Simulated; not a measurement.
**ZrS2: response to strain**

Take ZrS$_{2}$ in the CdI2 type structure (space group P-3m1, No. 164; layered, stacked along the Cartesian z axis) as the base.

```yaml
crystal:
  lattice:
    - [3.57808, 0.00000, 0.00000]
    - [-1.78904, 3.09871, 0.00000]
    - [0.00000, 0.00000, 5.54013]
  atoms:
    - { symbol: Zr, position: [0.00000, 0.00000, 0.00000] }
    - { symbol: S, position: [0.33333, 0.66667, 0.26473] }
    - { symbol: S, position: [0.66667, 0.33333, 0.73527] }
```

Cartesian axes are those of the cell as printed.

Strains are applied to the cell and any free atomic positions relax; under biaxial strain the out-of-plane vector relaxes too.

The values are results of PBEsol-D3(BJ) (plane waves to 420 eV, PAW, without spin-orbit coupling), not measurements.

| biaxial strain, plane normal [001], relaxed out of plane (%) | band gap (eV) |
|---|---|
| 0 | 0.29 |
| 0.5 | 0.33 |
| 1 | 0.37 |
| 1.5 | ? |
| 2 | 0.45 |
| 2.5 | 0.48 |
| 3 | 0.52 |

Fit E_g = E₀ + Dε (ε in %) to the rows shown and predict the withheld row.

Least squares on the printed values gives E₀ = 0.29 eV, D = 76.4 meV per % of strain (largest residual 0.01 eV); this predicts 0.41 eV, and the run gives 0.41 eV, in agreement.

Stability against distortions was not tested. A zero or small gap of ZrS2 can be the functional's error rather than a property of the material.

The program is a first-principles code.
